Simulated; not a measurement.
## Ge2Sb2Te5, response to strain

Start from Ge₂Sb₂Te₅ (space group P-3m1, No. 164; a = 4.224 Å, c = 16.872 Å) in the ordered Kooi stacking, with layers Te-Ge-Te-Sb-Te-Te-Sb-Te-Ge along c. Axes: x lies along a and z along c of the hexagonal cell.

Strains are applied to the cell and any free atomic positions relax; under biaxial strain the out-of-plane vector relaxes too.

All numbers come from plane-wave PAW DFT at the PBEsol level (unnamed code 420 eV), no SOC, earlier PAW set.

Notes on the quantities. pressure: mean of the normal stresses, compression positive.

| case | band gap | pressure | shortest interatomic distance |
|---|---|---|---|
| base | 0.14 eV | 0.0 GPa | 2.948 Å |
| biaxial strain −1.81 %, plane normal [001], relaxed out of plane | zero | 1.0 GPa | 2.926 Å |
| biaxial strain −1.51 %, plane normal [001], relaxed out of plane | zero | 0.9 GPa | 2.929 Å |
| biaxial strain −0.89 %, plane normal [001], relaxed out of plane | 0.09 eV | 0.51 GPa | 2.937 Å |
| biaxial strain +2.15 %, plane normal [001], relaxed out of plane | 0.15 eV | -1.12 GPa | 2.976 Å |
| isotropic strain +0.62 % | 0.22 eV | -0.72 GPa | 2.962 Å |
| isotropic strain +1.42 % | (withheld) | (withheld) | 2.978 Å |

### Question
What belongs in the blanks?

### Answer

- isotropic strain +1.42 %, band gap: 0.33 eV
- isotropic strain +1.42 %, pressure: -1.46 GPa

The mesh was chosen for an insulator and is coarse for the gapless cases. Spin-orbit coupling, missing from the scalar runs, can matter with Sb and Te. Whether these cells are dynamically stable was not tested. The final runs are not spin-polarised. The zero or small gap of Ge2Sb2Te5 can change with the level of theory.
